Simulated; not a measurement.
BaNi2As2, pressure series

Consider BaNi2As2 (space group I4/mmm, No. 139; a = 4.0553 Å, c = 11.7136 Å; non-magnetic; a cell from a computed database, its experimental status unchecked).

Cell and atoms are relaxed at each pressure.

Calculations: PBEsol/PAW, no spin-orbit coupling.

```tsv
variant	c/a ratio	lattice parameter a
base	2.888	7.663 bohr
pressure 0.3 GPa	2.885	7.656 bohr
pressure 0.7 GPa	2.881	7.646 bohr
pressure 1.5 GPa	2.873	7.627 bohr
pressure 3 GPa	2.855	7.596 bohr
pressure 5 GPa	2.819	7.571 bohr
```

Load acts through the strain it causes; cell and atoms are relaxed under it. No phonon test of stability was made. No other phases were tried under pressure. Seeded moments were not kept for the base. The final runs are not spin-polarised.
